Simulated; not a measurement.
Take Ba in the bcc (W type) structure (space group Im-3m, No. 229; a = 5.021 Å) as the base.

(Cell as relaxed with PBE.)

Levels (PAW): PBE (420 eV, spin-orbit coupling left out); PBEsol (420 eV, scalar-relativistic without spin-orbit coupling).

Each level relaxes its own structure.

```
base                      PBE    PBEsol
-------------------  --------  --------
volume per atom      63.30 Å³  58.13 Å³
lattice parameter a   5.021 Å   4.881 Å
band gap                 zero      zero
```

Modification: a fraction x = 0.5 of the Ba sites is given to Cs, ordered in a cell of 4 atoms (starting symmetry Cmme) and fully relaxed.

| quantity | PBE | PBEsol |
|---|---|---|
| shortest interatomic distance | 4.340 Å | … |
| band gap | zero | … |
| mixing energy (to 0.01 eV only: unlike meshes or grids) | +0.10 eV/atom | … |
| deviation of the volume from the linear (Vegard-type) interpolation | -8.1 % | … |

Q: Given the PBE results, estimate those of PBEsol.

A: 
- shortest interatomic distance, PBEsol: 4.229 Å
- band gap, PBEsol: zero
- mixing energy (to 0.01 eV only: unlike meshes or grids), PBEsol: +0.11 eV/atom
- deviation of the volume from the linear (Vegard-type) interpolation, PBEsol: -9.1 %

PBE's shortest interatomic distance lies 0.1102 Å above PBEsol's (2.6 %); PBE's deviation of the volume from the linear lies 0.91 % above PBEsol's; the two agree on the band gap. Neither level is exact; PBEsol is the comparison here, not a measurement.

These are small ordered cells, not random alloys; other orderings at the same x differ. No phonon test of stability was made. The base started in Cmcm and relaxed to Im-3m at this level. The final runs are not spin-polarised.
